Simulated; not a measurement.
Base system: Ta in the bcc (W type) structure (space group Im-3m, No. 229; a = 3.282 Å; relaxed with 0.1 eV smearing). Axes: x, y, z lie along the cube axes.

The values are results of Kohn–Sham DFT with the PBEsol functional, run with PAW and 420 eV plane waves, no spin-orbit coupling, earlier PAW set, not measurements.

For the base:

| Property | Result |
|---|---|
| Shortest interatomic distance | 2.843 Å |
| Pressure | 0.0 GPa |

One thing is altered: biaxial strain −4.13 %, plane normal [110], relaxed out of plane (Cartesian); in-plane vectors clamped, the third vector and the atoms free.

Question: What happens to the ratio −ε⊥/ε∥?

Answer: The ratio −ε⊥/ε∥ comes out as 1.15.

Question: Predict the new shortest interatomic distance.

Answer: The shortest interatomic distance falls by 0.1174 Å, from 2.843 Å to 2.725 Å.

Question: Estimate the effect on the pressure.

Answer: The pressure (mean of the normal stresses, compression positive) goes from zero to 9.2 GPa.

Stability against distortions was not tested. The final runs are not spin-polarised.
